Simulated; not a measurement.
1T (CdI2-type) VI2 was calculated with r²SCAN-D4 (PAW).

Run with plane-wave cutoff 560 eV, 12×12×6 k mesh (along the axes of the cell as run), Fermi–Dirac smearing 0.01 eV, ferromagnetic order (one V per cell, 3 μB per cell; VI2 itself orders antiferromagnetically at low temperature), scalar-relativistic PAW data made under PBE.

Cell (relaxed at this level):

```cif
data_I2V
_chemical_formula_sum 'V1 I2'
_space_group_name_H-M_alt 'P-3m1'
_space_group_IT_number 164
_space_group_name_Hall '-P 3 2"'
_cell_length_a 4.09535
_cell_length_b 4.09535
_cell_length_c 6.79077
_cell_angle_alpha 90.000
_cell_angle_beta 90.000
_cell_angle_gamma 120.000
loop_
_atom_site_label
_atom_site_type_symbol
_atom_site_symmetry_multiplicity
_atom_site_Wyckoff_symbol
_atom_site_fract_x
_atom_site_fract_y
_atom_site_fract_z
_atom_site_occupancy
V1 V 1 a 0.00000 0.00000 0.00000 1
I1 I 2 d 0.33333 0.66667 0.23465 1
```

**Question.** What does this level give for the pressure derivative B′ of the bulk modulus, smallest direct gap on the k points sampled, band gap, direct gap at Γ and bulk modulus B0?

**Answer.** 
- pressure derivative B′ of the bulk modulus: 11.9
- smallest direct gap on the k points sampled: 2.00 eV
- band gap: 1.98 eV
- direct gap at Γ: 2.82 eV
- bulk modulus B0: 15.3 GPa

Note: the magnetic order was assumed, not searched for or taken from measurement; the relaxation could not lower the start's symmetry, so the cell can be a saddle point above a distorted one; the bulk modulus comes from volumes at which shape and atoms were relaxed.

Spin–orbit coupling is not included; with these elements it can move the gap by several tenths of an eV or more.

Static lattice: no zero-point or thermal effects.

Computing time: very roughly 40 core-minutes.
